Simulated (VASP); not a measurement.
ZnO: transverse stress against strain

ZnO (wurtzite, P6_3mc, 12.401 Å³/atom and stress up to 0.16 GPa in the relaxed cell, c along z) under a strain ε along a direction in the basal plane (axis x), the other axes held. PBE in VASP (plane waves, PAW), 600 eV, 12×12×6 Γ-centred mesh, Gaussian smearing 0.05 eV; ions are relaxed, or left where forces stay under 0.02 eV/Å, within the symmetry of each cell. Stress is positive for a compressed cell.

Here s stands for strain and y for stress zz.

| strain (%) | stress zz (GPa) |
|---|---|
| -1.50 | 1.36 |
| -1.00 | 0.84 |
| -0.50 | 0.38 |
| 0.00 | -0.16 |
| 0.50 | -0.54 |
| 1.00 | -0.98 |
| 1.50 | -1.41 |
| 3.00 | ? |

Fit y of the 7 rows that show it with a straight line. Means: s 0, y -0.073. About the means, the sum of products is -6.4350 and the sum of squares of s is 7.0000; the slope is their ratio. Least squares gives y = -0.073 - 0.9193·s. Residuals (row less fit): 0.054, -0.006, -0.007, -0.087, -0.007, 0.012, 0.042; standard error 0.050 (degrees of freedom: 5). The slope gives the elastic constant C13 = 92 ± 2 GPa (± standard error of the fit, which holds the terms cut off).

Task: Predict the withheld y at s = 3.00 from the fit, and compare with the calculation.

Result: y = -0.073 - 0.9193 × 3.0 = -2.831 GPa. The calculation gives -2.64 GPa, 0.191 GPa above the prediction (4.8 % of the range of y in the table). The row lies outside the fitted rows, so this is an extrapolation. From the scatter of the fitted rows alone, a prediction at this place has a standard error of 0.078 GPa, so the miss is 2.4 times that. Much of that scatter comes from the row at zero strain (residual -0.087), whose ions were left as in the starting cell, while those of the strained cells were relaxed to 0.005 eV/Å.

A polynomial of degree 2 through the 12 other runs of the series gives -2.63 there, so most of the miss is curvature that the fit leaves out. Rows are the converged runs of the series near zero and its far end; series whose fitted rows scatter by over a few per cent of the range, as at a crossing or softening among them, aren't shown in this form. Most that stay on the fit to the last digits aren't either.
